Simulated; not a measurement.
Surface: alpha-Al2O3(0001), fully hydroxylated, (sqrt3 x sqrt3)R30 cell, 3 oxygen layers, lowest OH layer fixed; cell 8.3 x 8.3 Å at 120°; about 4 Å thick over the host's atoms, 18 atoms held. Level of theory: PBE-D3(BJ) (plane waves to 420 eV, PAW). Sampling: 1x1x1 k points. The slab states were run without spin polarisation. No spin-orbit coupling. No Hubbard U. Slab thickness, cell and mesh are as stated and are not converged limits. All energies are electronic energies at 0 K, without vibrations. Each state was relaxed from one prepared geometry.

One H2O a cell is brought to the surface left by an earlier step (TaF5 exchanges a ligand with a surface O-H group and HF forms), after HF has left. Relaxed result near the molecule:

```
atom     x (Å)  y (Å)   z (Å)
------  ------  -----  ------
O(0)    -6.442  5.455   6.161
O(1)    -1.771  2.856   6.172
O(2)    -4.114  6.989   6.161
O(3)    -4.006  4.323   6.580
O(6)    -1.633  5.416   6.125
O(7)    -4.055  1.293   6.141
O(8)    -6.460  2.813   6.162
H(48)   -6.417  5.185   7.091
H(50)   -3.143  7.008   6.249
H(53)   -8.594  4.380   7.112
H(54)   -1.575  5.018   7.010
H(55)   -4.599  2.100   6.139
H(56)   -6.606  2.960   7.108
Ta(a0)  -3.966  4.200   8.399
F(a1)   -4.324  5.969   9.004
F(a3)   -3.790  2.361   8.844
F(a4)   -5.919  3.957   8.600
F(a5)   -2.106  4.505   8.739
O(b0)   -4.160  4.060  10.807
H(b1)   -4.555  3.193  11.001
H(b2)   -4.812  4.730  11.073
```

Problem. What is the adsorption energy against the free H2O and the slab before, and how much of it is dispersion?

Solution. -0.60 eV (negative: bound); the D3 term gives -0.08 eV of it. Bonds to the surface: Ta(a0)-O(b0) 2.42 Å.

Here TaF5 is the monomer.
